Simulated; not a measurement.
# Fe3C (space group P6_322, No. 182; ferromagnetic)

```
Fe3C
1.0
    4.57169     0.00000     0.00000
   -2.28585     3.95920     0.00000
    0.00000     0.00000     4.24854
Fe C
6 2
Cartesian
 -1.55505   2.69342   2.12427
  1.46160   0.00000   0.00000
  0.73080   1.26578   2.12427
 -0.73080   1.26578   0.00000
  3.11010   0.00000   2.12427
  1.55505   2.69342   0.00000
  2.28585   1.31973   3.18640
  0.00000   2.63947   1.06213
```

The values are results of PBEsol (PAW, scalar-relativistic without spin-orbit coupling), not measurements. k-mesh 12×12×11 (Γ-centred); smearing 0.05 eV (Fermi–Dirac).

The volume per atom comes out as 9.61 Å³. The density comes out as 7.75 g/cm³ and the band gap comes out as zero. The magnetic state is ferromagnetic and the total energy comes out as -3398.317 eV/atom (σ→0; compares only within this code and set-up).

The magnetic state is the one reached from the starting moments; lower states were not searched for. Relaxations keep the symmetry of their start, so a distortion to a lower symmetry or another phase is not found.
